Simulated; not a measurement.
Given:

Host crystal: hexagonal WC, a metal or without a clear band gap (PBE).

End structure of N on the 1x1 (0001) surface of hexagonal WC (cut with top plane W), one in a 2x1 cell, started at the site 'over C at depth 1.4 Å':

```xyz
15
Lattice="5.8441 0.0000 0.0000 -1.4610 2.5306 0.0000 0.0000 0.0000 28.0000" Properties=species:S:1:pos:R:3 pbc="T T T"
W      0.0000     0.0000     9.7753
W      2.9221     0.0000     9.7753
C      1.4610     0.8435    11.1335
C      4.3831     0.8435    11.1335
W      0.0000     0.0000    12.5749
W      2.9221     0.0000    12.5749
C      1.4605     0.8432    13.9924
C      4.3809     0.8423    13.9891
W     -0.0074    -0.0043    15.4294
W      2.9256     0.0021    15.4271
C      1.4597     0.8427    16.8283
C      4.3970     0.8516    16.8456
W      0.0181     0.0105    18.2526
W      2.9119    -0.0058    18.2891
N      1.3814     0.7976    19.4042
```

Set-up: 15 atoms, 8.4 Å thick at the start under the adsorbate (thin: gaps and levels are the slab's own); mesh 6x12x1; 0.1 eV smearing; dipole correction on; 6 atoms held, the rest relaxed; start symmetry kept, larger cells not searched; no spin, no spin-orbit, no U, no dispersion correction. At the end it is bonded to 3 W. In PBE it is, or lies within 0.03 eV of, the lowest of the starts that converged.

A negative adsorption energy means that the adsorbate is more stable on the surface than in its reference.

Q: What change of the step from the bottom to the top vacuum level, against the clean slab does PBE give?

A: 1.01 eV

Q: What is the computed change of the work function (PBE)?

A: 1.04 eV

Q: What work function of the top face does PBE give?

A: 5.94 eV

Q: Give the adsorption energy against ½ N2(g) at the level PBE.

A: -1.70 eV
